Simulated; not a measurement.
A working input for a (110) slab of PbS (cut from a parent of space group no. 225; 16 atoms in the cell) (DFT, PBE, plane waves, PAW files):

Input:
```yaml
crystal:
  lattice:
    - [6.06117600, 0.00000000, 0.00000000]
    - [0.00000000, 8.57179800, 0.00000000]
    - [0.00000000, 0.00000000, 16.30030000]
  atoms:
    - { symbol: Pb, position: [0.00000000, 0.62500000, 0.43558100] }
    - { symbol: Pb, position: [0.50000000, 0.37500000, 0.30674300] }
    - { symbol: Pb, position: [0.50000000, 0.87500000, 0.30674300] }
    - { symbol: Pb, position: [0.00000000, 0.12500000, 0.43558100] }
    - { symbol: Pb, position: [0.00000000, 0.12500000, 0.69325700] }
    - { symbol: Pb, position: [0.50000000, 0.87500000, 0.56441900] }
    - { symbol: Pb, position: [0.50000000, 0.37500000, 0.56441900] }
    - { symbol: Pb, position: [0.00000000, 0.62500000, 0.69325700] }
    - { symbol: S, position: [0.00000000, 0.87500000, 0.30674300] }
    - { symbol: S, position: [0.50000000, 0.12500000, 0.43558100] }
    - { symbol: S, position: [0.50000000, 0.62500000, 0.43558100] }
    - { symbol: S, position: [0.00000000, 0.37500000, 0.30674300] }
    - { symbol: S, position: [0.00000000, 0.37500000, 0.56441900] }
    - { symbol: S, position: [0.50000000, 0.62500000, 0.69325700] }
    - { symbol: S, position: [0.50000000, 0.12500000, 0.69325700] }
    - { symbol: S, position: [0.00000000, 0.87500000, 0.56441900] }
kpoints:
  mp_grid: { grid: [3, 2, 1] }
hamiltonian:
  xc: pbe
  pseudopotentials: { paw: { folder: ./paw }, kind: paw }
efield:
  axis: 3
  dipole_correction: true
scf:
  occupations: { method: methfessel_paxton, width: 0.2 }
output:
  forces: true
  eigenvalues: true
```

The run converged in 11 iterations: free energy E − TS (on the zero of these files) -102492.9127 eV; gap on the k-point mesh 1.32 eV; largest force (vector length) 1.114 eV/Å. Each of these slips is then made, one at a time:

(1)
```diff
+  max_iter: 2
```

(2)
```diff
-    - [6.06117600, 0.00000000, 0.00000000]
-    - [0.00000000, 8.57179800, 0.00000000]
-    - [0.00000000, 0.00000000, 16.30030000]
+    - [3.20743600, 0.00000000, 0.00000000]
+    - [0.00000000, 4.53600000, 0.00000000]
+    - [0.00000000, 0.00000000, 8.62574700]
```

(3)
too little vacuum: the third cell length is cut from 16.30 to 9.80 Å, with the distances within the slab kept

### Question
Predict the outcome of each change.

### Answer

(1) An iteration limit that is too low. The run ended unconverged after 2 iterations.
```
did not converge after 2 iterations: dr2 = 8.48e-1 (threshold 1.00e-7), under the density mixer `msr1`, which `scf.mixing.algorithm: auto` chose by the deck's other keys (type `scf.mixing.algorithm: msr1` to keep it); raise `scf.max_iter`, which need not help a stalled SCF, or adjust the mixing (`scf.mixing`) or, under a smearing, its width (`scf.o [...]
```

(2) Cell lengths in the wrong unit (bohr against Å). The run converged in 13 iterations without an error; against the sound input the free energy goes up by 57.8 eV/atom, the largest force goes from 1.114 to 132.7 eV/Å and no clean gap remains on the mesh (levels overlap or are partly filled), against 1.32 eV before.

(3) Too little vacuum between periodic images. The run converged in 11 iterations without an error; against the sound input the free energy goes down by 53.1 meV/atom, the largest force goes from 1.114 to 0.967 eV/Å and the gap on the mesh goes from 1.318 to 1.165 eV.

The starting cell has typed, rounded lattice constants, without a prior relaxation at this level. The slab is cut from that crystal, and its faces are unrelaxed. Its lattice was rescaled in the plane by a random factor within 2.5 % of one. Spin-orbit coupling is off. Spin polarisation is off, though cut faces can carry moments; a gap of a slab can lie between surface states. In the base run, forces exceed 1 eV/Å.

Left out of this page: 3 runs of the series outside the window shown, repeating another row's setting, or not comparable; 1 run of the series unsound by tests on forces, stress, charge or solver warnings.
